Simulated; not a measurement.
Junctions of SrTiO3 and BaTiO3 (001), cubic perovskite type (BaTiO3 held in this type, which need not be the stable form; untilted and non-polar, as the cell's symmetry holds it, where a distortion can lie lower), 4/4 superlattices on the lattice of BaTiO3 with an added in-plane strain; offsets are BaTiO3 less SrTiO3, HSE06 edges on the PBE line-up. Strains without a usable line-up are left out.

Values marked by level come from PBE (plane waves to 420 eV, PAW); HSE06 (plane waves to 420 eV, PAW). Geometries and values that name no level are of the first. No spin–orbit coupling; the runs are not spin-polarised; PBE gaps are too small against experiment. HSE06 ran on meshes of its own (5×5×5); its edges and gaps are taken over the mesh and over extra points off it, mostly where PBE has its edges.

| lattice | added strain (%) | valence offset (eV) |
|---|---|---|
| BaTiO3 | -3 | -0.01 |
| BaTiO3 | -2 | -0.03 |
| BaTiO3 | -1 | -0.07 |
| BaTiO3 | 0 | -0.11 |
| BaTiO3 | 1 | -0.10 |
| BaTiO3 | 3 | -0.06 |

Q: Does y = a + b x describe these rows, with x the second column and y the third?

A: Poorly. Fitted to all rows but the one at x = 0, it gives a = -0.058 and b = -0.00983 and misses them by 0.023 (root mean square), 26 % of their range.
